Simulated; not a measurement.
## YNbN3: response to strain

Base system: YNbN3 (hypothetical crystal, made by putting these elements on the sites of a known structure type; space group R3c, No. 161; metallic, with a net moment of 1.85 μB per 10-atom cell in PBE).

```xyz
10
Lattice="2.8155 1.6255 4.7690 -2.8155 1.6255 4.7690 0.0000 -3.2511 4.7690" Properties=species:S:1:pos:R:3 pbc="T T T"
Y      0.0000     0.0000     3.9208
Y      0.0000     0.0000    11.0743
Nb     0.0000     0.0000     7.2045
Nb     0.0000     0.0000     0.0510
N     -1.6223     0.3386     5.7422
N      1.1044     1.2357     5.7422
N      0.5179    -1.5743     5.7422
N      1.7111    -0.3899     8.1267
N     -0.5179     1.6768     8.1267
N     -1.1932    -1.2869     8.1267
```

Cartesian axes are those of the cell as printed.

Strains are applied to the cell and any free atomic positions relax; under biaxial strain the out-of-plane vector relaxes too.

Levels (PAW): PBE (420 eV, no SOC); PBEsol (420 eV, scalar-relativistic without spin-orbit coupling).

The base cell above is that of PBE; each level relaxes its own structures.

Notes on the quantities. energy relative to the base: free energy F.

```tsv
case	energy relative to the base, PBE	energy relative to the base, PBEsol
biaxial strain −4.24 %, plane normal [001], relaxed out of plane	+51 meV/atom	(withheld)
biaxial strain +1.00 %, plane normal [001], relaxed out of plane	+2.6 meV/atom	+2.6 meV/atom
uniaxial strain ε_yy = −2.73 %	+9.2 meV/atom	+9.7 meV/atom
uniaxial strain ε_zz = −1.37 %	+1.4 meV/atom	(withheld)
```

Problem. Some entries are withheld; estimate them.

Solution. 
- biaxial strain −4.24 %, plane normal [001], relaxed out of plane, energy relative to the base, PBEsol: +51 meV/atom
- uniaxial strain ε_zz = −1.37 %, energy relative to the base, PBEsol: +1.4 meV/atom

The two levels differ by at most about 0.5 meV/atom. They put the cases in the same order.

The magnetic state is the one reached from the starting moments; another order could lie lower, and small cells can't hold many antiferromagnetic ones. Without a gap, meshes like the base's 10×10×10 leave anisotropic stresses uncertain by several tenths of a GPa, and small strain energies with them. Stability against distortions was not tested.
